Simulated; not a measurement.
## NbC under a change: Be on a Nb site, symmetric start

The reference is a 16-atom supercell of NbC in the rock salt structure (space group Fm-3m, No. 225; a = 4.4819 Å) at its relaxed geometry.

It is then changed as follows: a neutral Be on a Nb site, symmetric start, atoms relaxed at fixed cell.

The values are results of r2SCAN (PAW, without spin-orbit coupling), not measurements. k-mesh 7×7×7 (Γ-centred); smearing 0.05 eV (Fermi–Dirac).

```csv
quantity,base,changed,shift
pressure,0.0 GPa,-7.1 GPa,-7.1 GPa
largest displacement of a host atom from its site in the perfect cell,–,0.02 Å,–
```

Final structure:

```xyz
16
Lattice="0.0000 4.4819 4.4819 4.4819 0.0000 4.4819 4.4819 4.4819 0.0000" Properties=species:S:1:pos:R:3 pbc="T T T"
C      0.0000     0.0000     0.0000
C      2.2409     2.2409     0.0203
C      2.2409     0.0203     2.2409
C      4.4616     2.2409     2.2409
C      0.0203     2.2409     2.2409
C      2.2409     4.4616     2.2409
C      2.2409     2.2409     4.4616
C      4.4819     4.4819     4.4819
Be     2.2409     2.2409     2.2409
Nb     4.4819     4.4819     2.2409
Nb     4.4819     2.2409     4.4819
Nb     6.7228     4.4819     4.4819
Nb     2.2409     4.4819     4.4819
Nb     4.4819     6.7228     4.4819
Nb     4.4819     4.4819     6.7228
Nb     6.7228     6.7228     6.7228
```

The cell is small, so the values are those of an ordered compound at a high defect concentration; dilute-limit values will differ. The defect started on the symmetric site and kept its symmetry, so it may sit on a saddle. All final runs are without spin polarisation. An odd electron count without spin: BeNb7C8 and NbC. The defect cell is not spin-polarised.
